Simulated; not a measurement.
ZrO2, response to strain

Consider ZrO2 in the fluorite structure (space group Fm-3m, No. 225).

```xyz
3
Lattice="0.0000 2.5579 2.5579 2.5579 0.0000 2.5579 2.5579 2.5579 0.0000" Properties=species:S:1:pos:R:3 pbc="T T T"
Zr     0.0000     0.0000     0.0000
O      1.2790     1.2790     1.2790
O      3.8369     3.8369     3.8369
```

Cartesian axes are those of the cell as printed.

Strains are applied to the cell and any free atomic positions relax; under biaxial strain the out-of-plane vector relaxes too.

Computed with PBE (PAW, scalar-relativistic without spin-orbit coupling).

Notes on the quantities. pressure: mean of the normal stresses, compression positive.

```json
[
 {"change": "base", "space group": "Fm-3m (No. 225)", "band gap": "3.32 eV", "pressure": "0.00 GPa", "volume per atom": "11.16 Å³"},
 {"change": "biaxial strain +1.56 %, plane normal [110], relaxed out of plane", "space group": "Immm (No. 71)", "band gap": "3.15 eV", "pressure": "-3.78 GPa", "volume per atom": "11.35 Å³"},
 {"change": "biaxial strain +3.19 %, plane normal [111], relaxed out of plane", "space group": "R-3m (No. 166)", "band gap": "…", "pressure": "…", "volume per atom": "…"},
 {"change": "isotropic strain +1.19 %", "space group": "Fm-3m (No. 225)", "band gap": "3.22 eV", "pressure": "-7.79 GPa", "volume per atom": "11.56 Å³"},
 {"change": "isotropic strain +5.38 %", "space group": "Fm-3m (No. 225)", "band gap": "2.86 eV", "pressure": "-26.59 GPa", "volume per atom": "13.06 Å³"},
 {"change": "tensor shear ε_yz = −2.16 %", "space group": "Immm (No. 71)", "band gap": "3.31 eV", "pressure": "0.26 GPa", "volume per atom": "11.15 Å³"}
]
```

Problem. Some entries are withheld; estimate them.

Solution. 
- biaxial strain +3.19 %, plane normal [111], relaxed out of plane, band gap: 3.27 eV
- biaxial strain +3.19 %, plane normal [111], relaxed out of plane, pressure: -5.28 GPa
- biaxial strain +3.19 %, plane normal [111], relaxed out of plane, volume per atom: 11.45 Å³

A biaxial case was relaxed in a doubled cell and then solved in the primitive one. Stability against distortions was not tested. This is not the structure that ZrO2 has at room temperature and ambient pressure.
